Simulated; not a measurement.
Response to strain in BeTe

The reference is BeTe in the zinc blende structure (space group F-43m, No. 216; a = 5.664 Å). Axes: x, y, z lie along the cube axes.

Strains are applied to the cell and any free atomic positions relax; under biaxial strain the out-of-plane vector relaxes too.

Level of theory: Kohn–Sham DFT with the PBE functional, run with PAW and 420 eV plane waves, spin-orbit coupling left out.

Notes on the quantities. energy relative to the base: free energy F.

```csv
"biaxial strain, plane normal [001], relaxed out of plane (%)",energy relative to the base (meV/atom)
0,0.0
0.5,?
1,1.4
1.5,3.2
2,5.7
2.5,8.8
3,12.5
```

Q: Fit ΔE = Aε² + Bε³ (ε in %) to the rows shown and predict the withheld row.

A: Least squares on the printed values gives A = 1.47 and B = -0.028 meV/atom (largest residual 0.0 meV/atom); this predicts 0.4 meV/atom, and the run gives 0.4 meV/atom, in agreement.

Whether these cells are dynamically stable was not tested.
